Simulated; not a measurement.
An input for TiSe2 alone, frozen as in the stack (TiSe2 octahedral (1T)):

Input:
```yaml
crystal:
  lattice:
    - [3.482973045, 0.0, 0.0]
    - [-1.741486523, 3.016343138, 0.0]
    - [0.0, 0.0, 27.3]
  atoms:
    - { symbol: Se, position: [0.333333333, 0.666666667, 0.562805708] }
    - { symbol: Ti, position: [0.666666667, 0.333333333, 0.619680877] }
    - { symbol: Se, position: [0.0, 0.0, 0.677160054] }
  symmetry: { detect: true }
basis:
  ecutwfc: 420
  ecutrho_ratio: 4
  xc_grid: 2
kpoints:
  mp_grid: { grid: [15, 15, 1] }
hamiltonian:
  xc: pbe
  dispersion: d3bj
  pseudopotentials: { kind: paw }
scf:
  n_extra_bands: 15
  occupations: { method: fermi_dirac, width: 0.05 }
output:
  forces: true
  eigenvalues: true
efield:
  axis: 3
  dipole_correction: true
```

Method: PBE+D3(BJ) (plane waves to 420 eV, PAW). Spin–orbit coupling is left out; the runs are not spin-polarised. Its k-point mesh 15×15×1, Fermi–Dirac width 0.05 eV. A dipole correction is on.

Problem. Write the closing report of this run, without the band table and long remarks, to eight decimals at most.

Solution. 
```
SCF converged after 7 iterations
an eigenvalue changed by more than its tolerance at an iteration that met the thresholds in force, so the SCF went on 1 time …
Free energy (F): -13442.097680 eV
Harris-Foulkes:  -13442.097680 eV  (|F-HF|=3.43e-8)
Internal energy: -13442.090707 eV  (E = F + TS)
E sigma→0 (E₀):  -13442.094193 eV
Entropy (-TS):   -0.006973 eV (-2.324 meV/atom)
Fermi energy:    -1.908800 eV
Dipole field:    D = -0.001065 V/Å  (p = -0.001688 e·Å, saw-weighted, corrected)
Work function:   Φ+ = 5.2976 eV   Φ− = 5.2685 eV
Levels:          The Fermi level and band energies are counted from a zero that moves with the ramp; work functions are not
--- Per-component energies (eV) ---
  E_band       = -1428.058969
  E_kinetic    = 509.806775
  E_local      = -56639.371254  (includes V_loc(G=0)·N_el)
  E_nonlocal   = -1185.214060
  E_hartree    = 27968.586151
  E_xc         = -307.009269
  E_vxc        = -319.731683  (∫ρ·V_xc dr)
  E_paw        = -4868.874942  (= ΣΔE_a)
  E_vpaw       = 269.278510  (= ΣTr[D̂ρ^β])
  E_aug_tail   = -0.001076  (compensation charges beyond the density's cutoff)
  E_efield     = 0.000001  (sawtooth field / dipole correction)
  E_vefield    = -0.000104  (∫n·V_field dr)
  E_ewald      = 21080.907699
  E_disp       = -0.920731  (pairwise vdW)
  E_smearing   = -0.006973  (= −TS)
  E_closure    = 0.000000  (closes the sum)
  Σ components = -13442.097680   (vs F -13442.097680, Δ=0.00e0)
--- Forces (eV/Å), atoms counted from 1 ---
  atom   1  Se    0.00000000    0.00000000    -0.09310427
  atom   2  Ti     0.00000000     0.00000000     0.10570257
  atom   3  Se     0.00000000     0.00000000    -0.01259311
  max |Σ_I F_I| component: 5.19e-6 eV/Å
```

Cost: around 16 core-seconds (rough).
